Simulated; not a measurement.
Worked example: relaxation of the atoms of rock-salt TiC (Fm-3m; I4mm once one atom is displaced; 2 atoms in the cell).

Level of theory: PBE (plane waves, PAW).

The change in words: one atom moved by 0.15 angstrom; relax: default → atoms; relax.f_tol: default → 0.002 eV/Å. Reference geometry:
```yaml
crystal:
  lattice:
    - [0.00000, 2.15850, 2.15850]
    - [2.15850, 0.00000, 2.15850]
    - [2.15850, 2.15850, 0.00000]
  atoms:
    - { symbol: Ti, position: [0.00000, 0.00000, 0.00000] }
    - { symbol: C, position: [0.50000, 0.50000, 0.50000] }
```

Reference input (self-consistent single point, DFT, PBE, plane waves, default PAW files): basis.ecutwfc = 30.9 Ry; kpoints.mp_grid.grid = 13 13 13; hamiltonian.xc = pbe; hamiltonian.pseudopotentials = {kind: paw} (the program's default PAW files); scf.occupations.method = fermi_dirac; scf.occupations.width = 0.0073 Ry. This run's input differs from it in these lines:

```diff
@@ -7,3 +7,3 @@
   atoms:
-    - { symbol: Ti, position: [0.000000, 0.000000, 0.000000] }
+    - { symbol: Ti, position: [0.034746, 0.034746, -0.034746] }
     - { symbol: C, position: [0.500000, 0.500000, 0.500000] }
@@ -18,2 +18,4 @@
   occupations: { method: fermi_dirac, width: 0.0073 Ry }
+relax:
+  f_tol: 0.002
 output:
```

Output (repeated stretches shortened):

```
   [... SCF lines of the steps left out ...]
relax step   1: F+E_penalty+E_count = -2752.16777443 eV  Δ(F+E_penalty+E_count) = +0.000e0 eV  max|allowed force component| = 1.445e0 eV/Å  Δτ_max = 0.0000 Å  (6 SCF iters, dr2 threshold 1.00e-7 eV, accepted)
relax step   2: F+E_penalty+E_count = -2752.22505391 eV  Δ(F+E_penalty+E_count) = -5.728e-2 eV  max|allowed force component| = 9.652e-1 eV/Å  Δτ_max = 0.0239 Å  (6 SCF iters, dr2 threshold 1.00e-4 eV, accepted)
relax step   3: F+E_penalty+E_count = -2752.27495271 eV  Δ(F+E_penalty+E_count) = -4.990e-2 eV  max|allowed force component| = 6.039e-3 eV/Å  Δτ_max = 0.0508 Å  (6 SCF iters, dr2 threshold 5.82e-5 eV, accepted)
relax step   4: F+E_penalty+E_count = -2752.27495271 eV  Δ(F+E_penalty+E_count) = -9.550e-11 eV  max|allowed force component| = 6.047e-3 eV/Å  Δτ_max = 0.0000 Å  (6 SCF iters, accepted)
relax step   5: F+E_penalty+E_count = -2752.27495458 eV  Δ(F+E_penalty+E_count) = -1.874e-6 eV  max|allowed force component| = 1.426e-4 eV/Å  Δτ_max = 0.0003 Å  (6 SCF iters, accepted)
the relaxation is at rest under the 8 symmetry operations that the run kept from its start: a minimum is not shown …
Free energy (F): -2752.274955 eV
Internal energy: -2752.265244 eV  (E = F + TS)
E sigma→0 (E₀):  -2752.270099 eV
Entropy (-TS):   -0.009711 eV (-4.855 meV/atom)
Fermi energy:    14.863591 eV
--- Forces (eV/Å), atoms counted from 1 ---
  atom   1  Ti     0.00000000     0.00000000     0.00014258
  atom   2  C      0.00000000     0.00000000    -0.00014270
--- Stress (GPa, compression-positive) ---
        2.854460       0.000000       0.000000
        0.000000       2.854460       0.000000
        0.000000       0.000000       2.854460
  P = ⅓ Tr σ = 2.8545 GPa (28.545 kbar)
   [... lines left out ...]
--- Relaxed structure (5 steps of the walk, 5 accepted, 0 SCFs on fresh bases) ---
  F+E_penalty+E_count = -2752.27495458 eV   max|allowed force component| = 1.426e-4 eV/Å
  atoms:
    - { symbol: Ti, position: [0.017371306033222858, 0.017371306033222858, -0.017371306033222858] }
    - { symbol: C, position: [0.5173746939667773, 0.5173746939667773, 0.48262530603322273] }
```

The run converged.  The full log also holds: “iter 4 did not close the SCF: its close was put off for the readings that it lacked (scf_convergence_deferred on its scf_iter line)”. The full log also holds: “iter 2 did not close the SCF: its close was put off for the readings that it lacked (scf_convergence_deferred on its scf_iter line)”.

Summary of the result:
```
Property                                                Result
-----------------------------------------------  -------------
Free energy E − TS (on the zero of these files)  -2752.2750 eV
Fermi level (on the code's own zero)                  14.86 eV
Pressure                                              2.85 GPa
Relaxation steps                                             5
```

The starting cell has typed, rounded lattice constants, without a prior relaxation at this level. Its lattice was rescaled by up to half a per cent. For this run, on top of that: one atom moved by 0.15 angstrom. Spin polarisation is off. The relaxation keeps the symmetry of its start, so its end need not be a minimum; here the atoms return to the rock-salt arrangement, shifted as a whole. The program's pressure includes its estimate of the finite-basis (Pulay) stress.

Keys are those of the program.
